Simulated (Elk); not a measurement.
Elk run on SrBi3 (Pm-3m, 4 atoms in the cell): self-consistent single point.

Computed with Elk with PBEsol, all-electron FP-LAPW, Elk's shipped species files, APW+lo basis with extra local orbitals.

The change in words: lattice scaled by 0.98. Reference geometry:
```
CELL_PARAMETERS angstrom
      5.04969     0.00000     0.00000
      0.00000     5.04969     0.00000
      0.00000     0.00000     5.04969
ATOMIC_POSITIONS crystal
  Sr 0.00000 0.00000 0.00000
  Bi 0.50000 0.50000 0.00000
  Bi 0.00000 0.50000 0.50000
  Bi 0.50000 0.00000 0.50000
```

Reference input (self-consistent single point, DFT, PBEsol, all-electron FP-LAPW, Elk's shipped species files, APW+lo basis with extra local orbitals): xctype = 22; rgkmax = 7.5; stype = 0; swidth = 0.00367493 Ha; ngridk = 5 5 5; gmaxvr = 16 1/bohr; nxlo = 2; lorbcnd = true; lmaxi = 2; maxscl = 100. This run's input differs from it in these lines:

```diff
@@ -34,5 +34,5 @@
 avec
-    5.0496940000    0.0000000000    0.0000000000
-    0.0000000000    5.0496940000    0.0000000000
-    0.0000000000    0.0000000000    5.0496940000
+    4.9487000000    0.0000000000    0.0000000000
+    0.0000000000    4.9487000000    0.0000000000
+    0.0000000000    0.0000000000    4.9487000000
```

Output (repeated stretches shortened):

```
│ Self-consistent loop started │
│ Loop number : 1 │
 total energy                :     -67924.2018026
│ Loop number : 2 │
 total energy                :     -67924.3335092
RMS change in Kohn-Sham potential (target) :   0.1442574785     (  0.1000000000E-05)
Absolute change in total energy (target)   :   0.1317065658     (  0.1000000000E-03)
│ Loop number : 3 │
 total energy                :     -67923.6684744
RMS change in Kohn-Sham potential (target) :   0.1374666308     (  0.1000000000E-05)
Absolute change in total energy (target)   :   0.6321081627     (  0.1000000000E-03)
│ Loop number : 4 │
   [... lines left out ...]
Absolute change in total energy (target)   :   0.8320679772E-03 (  0.1000000000E-03)
│ Loop number : 14 │
 total energy                :     -67905.7828272
RMS change in Kohn-Sham potential (target) :   0.3871791364E-07 (  0.1000000000E-05)
Absolute change in total energy (target)   :   0.2900788531E-03 (  0.1000000000E-03)
│ Loop number : 15 │
 total energy                :     -67905.7828163
RMS change in Kohn-Sham potential (target) :   0.1159605058E-07 (  0.1000000000E-05)
Absolute change in total energy (target)   :   0.8341208741E-04 (  0.1000000000E-03)
Convergence targets achieved

│ Loop number : 16 │

Energies :
 Fermi                       :     0.262734897888
 total energy                :     -67905.7828123

Density of states at Fermi energy :    72.18806224
 (states/Hartree/unit cell)

Estimated indirect band gap :   0.5250688953E-02
 from k-point      3 to k-point      8
Estimated direct band gap   :   0.2724122189E-01
 at k-point      4

Charges :
 core                        :    232.0000000
 valence                     :    55.00000000
 interstitial                :    7.303442076
 muffin-tins (core leakage)
  species :    1 (Sr)
   atom    1                 :    36.01736654     (  0.2894485625E-04)
  species :    2 (Bi)
   atom    1                 :    81.22639713     (  0.6822496190E-03)
   atom    2                 :    81.22639713     (  0.6822496190E-03)
   atom    3                 :    81.22639713     (  0.6822496190E-03)
 total in muffin-tins        :    279.6965579
 total calculated charge     :    287.0013697
 total charge                :    287.0000000
 error                       :   0.1369744909E-02

│ Self-consistent loop stopped │
```

The run converged in 16 iterations. The count includes the last loop, which Elk runs after its targets are met. Against the reference run the total energy drops by 3.4 meV/atom. The k-mesh is coarse for a metal and was not converged, so the size and even the sign of so small a difference may change on a denser one.

The starting cell comes from a database of computed structures (which also holds hypothetical and non-ambient phases and stackings), without a prior relaxation at this level. Its lattice was rescaled by a random factor within 2.5 % of one. For this run, on top of that: lattice scaled by 0.98. Spin-orbit coupling is off. Values depend on the basis (sphere radii, cutoffs, local orbitals), which need not be converged. The log's line on a gap gives a spacing of levels on this mesh, which the program prints for metals too.

Cost on one core of a shared machine: roughly 16 s.
